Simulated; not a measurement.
Take ZnSe in the zinc blende structure (space group F-43m, No. 216; a = 5.733 Å) as the base. Axes: x, y, z lie along the cube axes.

Level of theory: PBE, no SOC, earlier PAW set.

Perturbation: uniaxial strain ε_zz = −4.02 %, all other strain components held at zero, atoms relaxed at fixed cell.

Q: Predict the stress tensor and what it implies for the stiffness.

A: Stress of the strained cell less that of the base (GPa, compression positive):
```
   2.09    0.00    0.00
   0.00    2.09    0.00
   0.00    0.00    3.36
```

Then −Δσ_ii/ε with ε = -0.0402 gives secant stiffness values (nonlinear terms included at this strain): C33 ≈ 84 GPa, C13 ≈ 52 GPa and C23 ≈ 52 GPa.

As a check, the harmonic strain energy −½ V₀ Δσ:ε is 9.9 meV/atom; the computed energy rise is 9.8 meV/atom.

Stability against distortions was not tested.
